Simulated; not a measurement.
The parent structure is MgS in the rock salt structure (space group Fm-3m, No. 225; a = 5.182 Å).

Levels (PAW, earlier PAW set): PBEsol (420 eV, without spin-orbit coupling); HSE06 (420 eV, without spin-orbit coupling).

Its gap is 2.73 eV with PBEsol and 3.83 eV with HSE06.

Perturbation: Ba takes the place of Mg on all its sites; the structure is relaxed again.

With PBEsol the gap becomes 2.04 eV.

Q: If the HSE06 correction stayed the same, what would the HSE06 gap be, and what does the HSE06 run give?

A: A rigid correction of +1.10 eV gives 3.14 eV. The HSE06 run gives 3.07 eV, so the correction itself changes by -0.07 eV.

Single points use the geometry relaxed with PBEsol. HSE06 gaps are upper bounds (no full band path). No phonon test of stability was made.
